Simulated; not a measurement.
Take SnO2 (space group P4_2/nmc, No. 137; a = 3.5578 Å, c = 5.4027 Å; a hypothetical phase, not in the database extracts checked) as the base.

Now apply this change: a hydrostatic pressure of 7.5 GPa.

Levels (PAW): PBEsol (420 eV, no spin-orbit coupling); PBEsol+SOC (420 eV, noncollinear with spin-orbit coupling).

The geometry is relaxed with PBEsol.

| Item | Value |
|---|---|
| PBEsol lowest conduction level above the VBM at special points | Γ 1.17 eV; Z 3.76 eV; X 4.84 eV; R 5.17 eV |
| PBEsol pressure | 7.49 GPa |
| PBEsol gap character | indirect, M → Γ |
| PBEsol electron mass | 0.18 mₑ along c, 0.16 mₑ across (at Γ) |

Question: What does PBEsol+SOC give at this geometry for the lowest conduction level above the VBM at special points, pressure, gap character and electron mass?

Answer: The lowest conduction level above the VBM at special points changes from Γ 1.17 eV; Z 3.76 eV; X 4.84 eV; R 5.17 eV to Γ 1.17 eV; Z 3.77 eV; X 4.84 eV; R 5.17 eV; the pressure decreases by 0.06 GPa (7.49 GPa → 7.43 GPa); the gap character remains indirect, M → Γ; the electron mass remains 0.18 mₑ along c, 0.16 mₑ across (at Γ).

Single points use the geometry relaxed with PBEsol. Differences between runs with and without spin-orbit coupling are approximate. Load acts through the strain it causes; cell and atoms are relaxed under it. Masses are band curvatures over ±0.01 Å⁻¹ around the edge. No phonon test of stability was made. No other phases were tried under pressure. No dispersion term is included in the PBEsol runs.
